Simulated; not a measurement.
Surface energy of the (110) surface of rock-salt NbC in its 1x1 cell (cut with top plane C + Nb, bottom plane C + Nb), outermost plane spacing 1.59 Å in the ideal cut, worked from total energies, which count from the potentials' own zero.

Method: PBE (plane waves to 420 eV, PAW).

Set-up: 14 atoms, C7Nb7, 9.5 Å thick at the start (thin: gaps and levels are the slab's own); mesh 12x9x1; 0.1 eV smearing; dipole correction on; all atoms relaxed; start symmetry kept, larger cells not searched; no spin, no spin-orbit, no U.

```csv
quantity,value
"slab, C7Nb7",-33624.8929 eV
"bulk cell, CNb, on the slab's in-plane mesh",-4804.3120 eV
area of one face,14.225 Å²
```

**Question.** What surface energy follows, as the mean over the slab's two faces?

**Answer.** the slab holds N = 7 bulk cells, so E(slab) − N·E(bulk) = 5.291 eV. Divided by 2A = 28.45 Å² this is 186.0 meV/Å², and with 1 eV/Å² = 16.02 J/m², γ = 2.98 J/m².
